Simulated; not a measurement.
**What Mo → Os does to MoSi2**

Base system: MoSi2 (space group I4/mmm, No. 139; a = 3.202 Å, c = 7.819 Å).

The change: full substitution Mo → Os, then cell and atoms are relaxed.

Method: Kohn–Sham DFT with the r2SCAN functional, run with PAW and 500 eV plane waves, no spin-orbit coupling. Γ-centred 20×20×20 mesh, Fermi–Dirac width 0.05 eV, for the changed cell.

- Volume per atom: 13.32 Å³ (base 13.36 Å³)
- Density: 10.24 g/cm³ (base 6.30 g/cm³)
- Lattice parameter a: 328.2 pm (base 320.2 pm)
- c/a ratio: 2.260 (base 2.442)
- Space group: I4/mmm (No. 139) (base I4/mmm (No. 139))
- Shortest interatomic distance: 241.5 pm (base 257.5 pm)
- Band gap: zero (base zero)

Final structure:

```
CELL_PARAMETERS angstrom
     -1.64114     1.64114     3.70852
      1.64114    -1.64114     3.70852
      1.64114     1.64114    -3.70852
ATOMIC_POSITIONS crystal
  Os 0.00000 0.00000 0.00000
  Si 0.33718 0.33718 0.00000
  Si 0.66282 0.66282 0.00000
```

No phonon test of stability was made. This tetragonal form of OsSi2 is hypothetical: the known compound is an orthorhombic semiconductor of the β-FeSi2 type, so the zero gap here belongs to the MoSi2 structure only. The final runs are not spin-polarised. Tetragonal OsSi2 has a much higher density of states at the Fermi level than MoSi2; magnetic states were not tried.
